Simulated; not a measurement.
Cost and result by functional for the adsorption energy of NH2 on monolayer 1H MoS2, one in a 3x3 cell, started at the site 'top S', in the program (plane waves, PAW). Single points on the PBE structure, on one kind of machine; costs are rough ratios of the slab run's core time (references not counted) to the cheapest single point. r2SCAN's cost holds its higher cutoff (500 against 420 eV). Differences are taken against r2SCAN for comparison alone: no measured value is at hand, so the table doesn't rank accuracy. The points keep PBE's geometry, so the relaxation of a polaron and the settling of charge on one site are left out.

Host crystal: monolayer 1H MoS2, with a band gap (PBE, scalar-relativistic without spin-orbit coupling).

Slab: 30 atoms; k 2x2x1, smearing 0.01 eV, dipole-corrected; 1 atoms held, the rest relaxed; symmetry of the start imposed; spin-polarised, ending with about 1.0 μB a cell; orders that need a larger cell were not tried, no spin-orbit, no U, no dispersion correction. At the end it is bonded to S. In PBE it is, or lies within 0.03 eV of, the lowest of the starts that converged. These notes are the PBE run's. r2SCAN: The program's check for a lower electronic state was not made. Adsorption energies are against NH3(g) − ½ H2(g). A negative adsorption energy means that the adsorbate is more stable on the surface than in its reference.

| functional | relative cost | adsorption energy (eV) | less r2SCAN (eV) |
|---|---|---|---|
| RPBE | 1 | 2.69 | 0.13 |
| r2SCAN | 2 | 2.55 | 0.00 |
| PBE (the relaxed run's value) | – | 2.54 | -0.02 |

The values span 0.15 eV, while the single points' costs differ by a factor of roughly 2. Differences are of unrounded values.

The program is an electronic-structure code.
